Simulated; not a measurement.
By hand: surface energy of the MgB2(0001) slab, the mean of its two faces, with the listed reservoirs for the atoms in excess

This concerns the surface energy of the MgB2(0001) slab, the mean of its two faces, with the listed reservoirs for the atoms in excess. Reaction: 5 MgB2 (P6/mmm) → cell A + Mg (hcp).

A: a slab of MgB2 (P6/mmm) cut along (0001), 14 atoms, hexagonal cell of 3.08 Å (8.2 Å²), symmetry P6/mmm, 14.1 Å thick under 16 Å of vacuum, in-plane vectors held at the crystal's; planes from bottom to top: B2 | Mg | B2 | Mg | B2 | Mg | B2 | Mg | B2; all atoms within 0.5 Å of the crystal's sites, so no reconstruction; spin state with PBE: run without spin.

Method: PAW, neutral cells at 0 K with nuclei at rest, on structures from PBE. The program runs with its default PAW set. Other levels take these structures. The lattices are those relaxed with PBE, so at other levels the solids can be strained, which adds to the spread. A D4 dispersion term was computed beside r2SCAN and is taken off here; PBEsol was run without one.

Total energies of the cells in eV, at zero smearing width. They compare only within one column; the weights balance every element.

```json
[
 {"cell": "A: MgB2(0001) slab", "atoms": "14", "weight": "+1", "r2SCAN": "-9270.45620", "PBEsol": "-9173.44708"},
 {"cell": "Mg (hcp)", "atoms": "2", "weight": "+1/2", "r2SCAN": "-3852.81142", "PBEsol": "-3824.10091"},
 {"cell": "MgB2 (P6/mmm)", "atoms": "3", "weight": "−5", "r2SCAN": "-2240.06540", "PBEsol": "-2217.79262"}
]
```

r2SCAN: (-9270.45620) + 1/2 × (-3852.81142) − 5 × (-2240.06540) = 3.4651 eV; dividing by 2 × 8.202 Å² and converting at 16.022 J/m² per eV/Å² gives 3.38 J/m².

PBEsol: (-9173.44708) + 1/2 × (-3824.10091) − 5 × (-2217.79262) = 3.4656 eV; dividing by 2 × 8.202 Å² and converting at 16.022 J/m² per eV/Å² gives 3.38 J/m².
